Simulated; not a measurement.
## Step by step: energy of one form of BN over another

Consider the energy of one form of BN over another. The value is E(A) − E(B), in meV per atom.

A: BN (Pm-3n), 12 atoms in the cell; this is a structure built by hand that this text hasn't matched to a measured one.
```xyz
12
Lattice="4.4205 0.0000 0.0000 0.0000 4.4205 0.0000 0.0000 0.0000 4.4205" Properties=species:S:1:pos:R:3 pbc="T T T"
B      1.1051     0.0000     2.2103
B      3.3154     0.0000     2.2103
B      2.2103     1.1051     0.0000
B      2.2103     3.3154     0.0000
B      0.0000     2.2103     1.1051
B      0.0000     2.2103     3.3154
N      1.1051     2.2103     0.0000
N      3.3154     2.2103     0.0000
N      0.0000     1.1051     2.2103
N      0.0000     3.3154     2.2103
N      2.2103     0.0000     1.1051
N      2.2103     0.0000     3.3154
```

B: BN (P6₃/mmc), 4 atoms in the cell.
```
CELL_PARAMETERS angstrom
      2.50645     0.00000     0.00000
     -1.25322     2.17065     0.00000
      0.00000     0.00000     6.61701
ATOMIC_POSITIONS crystal
  B  0.33333 0.66667 0.25000
  B  0.66667 0.33333 0.75000
  N  0.33333 0.66667 0.75000
  N  0.66667 0.33333 0.25000
```

Setting: static, neutral cells (PAW) whose structures rest at the PBE+D3(BJ) level. The program runs with its default PAW set. Other levels take these structures. The lattices are those relaxed with PBE+D3(BJ), so at other levels the solids can be strained, which adds to the spread. Neither level below includes dispersion: the D4 term computed with r2SCAN is taken off, and RPBE was run without one. No phonons were computed, so the higher form may be unstable once its symmetry is let go.

Total energies of the cells in eV, at zero smearing width. They compare only within one column; the weights balance every element.

```json
[
 {"cell": "A: BN (Pm-3n)", "atoms": "12", "weight": "+1", "r2SCAN": "-3260.40367", "RPBE": "-3265.82652"},
 {"cell": "B: BN (P6₃/mmc)", "atoms": "4", "weight": "−3", "r2SCAN": "-1088.24375", "RPBE": "-1089.97987"}
]
```

r2SCAN: (-3260.40367) − 3 × (-1088.24375) = 4.328 eV; dividing by 12 atoms gives 361 meV/atom.

RPBE: (-3265.82652) − 3 × (-1089.97987) = 4.113 eV; dividing by 12 atoms gives 343 meV/atom.

What follows from the r2SCAN value: Against the thermal energy at 300 K, k_BT = 25.9 meV, the difference of 360.6 meV per atom is 14 k_BT. To turn the order at 1000 K, where k_BT = 86.2 meV, the higher one would need 4.2 k_B per atom more entropy.
